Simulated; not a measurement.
Consider BeTe in the zinc blende structure (space group F-43m, No. 216; a = 5.664 Å). Axes: x, y, z lie along the cube axes.

Perturbation: biaxial strain +1.38 %, plane normal [001], relaxed out of plane (Cartesian); in-plane vectors clamped, the third vector and the atoms free.

Levels (PAW): PBE (420 eV, scalar-relativistic without spin-orbit coupling); r2SCAN (500 eV, no spin-orbit coupling); HSE06 (420 eV, without spin-orbit coupling); PBE+SOC (420 eV, with spin-orbit coupling).

One geometry, relaxed with PBE, under each level:

The valence-band top lists the three highest levels at Γ (Kramers pairs under SOC), from the VBM.

```tsv
level	band gap	lowest conduction level above the VBM at special points	valence-band top at Γ	electron mass	hole mass	pressure
PBE	1.89 eV	M 1.89 eV; X 2.04 eV; S 2.52 eV; S₀ 2.52 eV	0.00, -0.12, -0.12 eV	2.2 mₑ along k, 0.27 mₑ across (at M)	0.20 mₑ out of plane, 0.35 mₑ in plane (at Γ)	-9.2 kbar
r2SCAN	2.23 eV	M 2.23 eV; X 2.40 eV; S 2.87 eV; S₀ 2.87 eV	–	2.5 mₑ along k, 0.26 mₑ across (at M)	0.21 mₑ out of plane, 0.35 mₑ in plane (at Γ)	-11.6 kbar
HSE06	2.55 eV	M 2.55 eV; X 2.71 eV; S 3.23 eV; Γ 4.39 eV	–	–	–	–
PBE+SOC	1.63 eV	M 1.63 eV; X 1.79 eV; S 2.26 eV; S₀ 2.26 eV	0.00, -0.09, -0.98 eV	2.2 mₑ along k, 0.27 mₑ across (at M)	0.21 mₑ out of plane, 0.29 mₑ in plane (at Γ)	-9.0 kbar
```

Single points use the geometry relaxed with PBE. Their cutoffs differ, which shifts pressures a little. HSE06 gaps are upper bounds (no full band path). Differences between runs with and without spin-orbit coupling are approximate. With Te present, leaving out spin-orbit coupling can change the band edges. Effective masses come from finite differences of ±0.01 Å⁻¹. Along k means along the line from Γ to the band edge. Stability against distortions was not tested. Labels are those of the standard path for the cell's own space group.
